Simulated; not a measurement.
A stack in vacuum: Ru-slab (2×2) on ZrN(111), Zr-ended-slab (√3×√3), started at parallel, no shift (layers strained to one cell); the local minimum reached from a spacing of 2.7 Å, and another start can end elsewhere.

Method: PBE+D3(BJ) (plane waves to 420 eV, PAW). Spin–orbit coupling is left out; the runs are not spin-polarised. Its k-point mesh 7×7×1, Fermi–Dirac width 0.05 eV. A dipole correction is on.

Predict its spacing and binding.


```
Item                                                                    Value
-----------------------------------------------------------  ----------------
gap between facing atomic planes                                       2.31 Å
step of the vacuum level across the stack (top less bottom)          +0.55 eV
interaction energy of the frozen layers                         -387.5 meV/Å²
interaction energy without the D3 term at this geometry         -303.1 meV/Å²
work functions of the lower and upper faces                  4.38 and 4.93 eV
```
